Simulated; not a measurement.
**Effect of biaxial strain +1.67 %, plane normal [111], relaxed out of plane on Ge**

Base system: Ge in the diamond structure (space group Fd-3m, No. 227; a = 5.7617 Å). Axes: x, y, z lie along the cube axes.

One thing is altered: biaxial strain +1.67 %, plane normal [111], relaxed out of plane (Cartesian); in-plane vectors clamped, the third vector and the atoms free.

Method: PBE (PAW, no spin-orbit coupling). Γ-centred 14×14×14 mesh, Fermi–Dirac width 0.05 eV.

The volume per atom increases by 0.656 Å³ (23.91 Å³ → 24.56 Å³) and the shortest interatomic distance rises by 0.005 Å (2.495 Å → 2.500 Å). The energy rises by 5.7 meV/atom and the band gap remains zero. The out-of-plane strain comes out as -0.60 % (rough) and the mean in-plane stress (compression positive) is -2.2 GPa (rough).

Cost of the whole job for the changed cell (relaxation, final SCF and bands): very roughly 70 core-seconds.

Without a gap, meshes like the base's 14×14×14 leave anisotropic stresses uncertain by several tenths of a GPa, and small strain energies with them. No phonon test of stability was made. The zero or small gap of Ge can change with the level of theory.
